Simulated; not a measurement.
Competing configurations of interstitial O in an ordered model of crystalline InGaZnO4 (ordered Ga and Zn layers), charge 0, each relaxed. Each ends as an O–O pair sharing one oxygen site. Neighbours of one O atom of the pair in Å (its partner's own bonds to cations are not listed):

A. started at split with O(2): O 1.46, Zn 1.96, In 2.13, O 2.65
B. started at split with O(1): O 1.46, Ga 1.84, O 2.22, In 2.31
C. started at split with O(3): O 1.44, In 2.11, In 2.11, O 2.54, Ga 2.57
D. started at split with O(4): O 1.46, Zn 1.97, Zn 1.97, O 2.73, O 2.73, Zn 2.82, Ga 2.85

These are PBE, PAW (plane waves to 420 eV) values and carry that method's errors. Set-up: 189-site cell; 2×2×1 Γ-centred k-points; host gap 1.11 eV; charged states image-corrected; no spin–orbit coupling; not converged in cell size; flagged in the runs: for some of the defects a doubtful potential alignment, a host whose relaxation on this sampling wasn't shown to rest, a strain field that reaches the edge of the cell.

D is the lowest of those found; A lies 0.14 eV above it, C lies 0.43 eV above it, B lies 0.80 eV above it. The first two lie within the error of this cell.
